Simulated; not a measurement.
The parent structure is BeTe in the zinc blende structure (space group F-43m, No. 216; a = 5.664 Å). Axes: x, y, z lie along the cube axes.

Calculations: plane-wave PAW DFT at the PBE level (unnamed code 420 eV), scalar-relativistic without spin-orbit coupling, earlier PAW set.

Perturbation: tensor shear ε_yz = −3.37 % (engineering shear γ = -0.0674), atoms relaxed at fixed cell.

### Question
Predict the stress tensor and what it implies for the stiffness.

### Answer
Stress of the strained cell less that of the base (GPa, compression positive):
```
  -0.04    0.00    0.00
   0.00    0.26    3.36
   0.00    3.36    0.26
```

Then −Δσ/γ with γ = 2ε = -0.0674 gives secant stiffness values (nonlinear terms included at this strain): C44 ≈ 50 GPa.

As a check, the harmonic strain energy −½ V₀ Δσ:ε is 16 meV/atom; the computed energy rise is 16 meV/atom.

Stability against distortions was not tested.
